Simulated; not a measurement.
Start from a 15-atom supercell of Bi$_{2}$Te$_{3}$ in the Bi2Te3 type structure (space group R-3m, No. 166; a = 4.395 Å, c = 31.384 Å (hexagonal axes)) at its relaxed geometry.

Computed with Kohn–Sham DFT with the r2SCAN+rVV10 functional, run with PAW and 500 eV plane waves, without spin-orbit coupling.

Before the change:

* **Pressure**: 0.0 GPa
* **Mean distance from the defect site to its nearest host atoms**: 3.26 Å

Perturbation: one Te atom is replaced by Sb, atoms relaxed at fixed cell, starting from a slightly rattled geometry.

**Question.** What happens to the largest displacement of a host atom from its site in the perfect cell?

**Answer.** The largest displacement of a host atom from its site in the perfect cell comes out as 0.07 Å.

**Question.** How does this affect the pressure?

**Answer.** The pressure goes from zero to -0.6 GPa.

**Question.** How does this affect the mean distance from the defect site to its nearest host atoms?

**Answer.** The mean distance from the defect site to its nearest host atoms shrinks by 0.06 Å to 3.20 Å.

The magnetic state is the one reached from the starting moments; the real material's order can differ, and small cells can't hold many antiferromagnetic ones. The cell is small, so the values are those of an ordered compound at a high defect concentration; dilute-limit values will differ. A case with no gap was solved on a k-mesh chosen for an insulator, which is coarse for it. Seeded moments were not kept for Sb on a Te site. The defect cell is spin-polarised and ends with 0.0 μB.
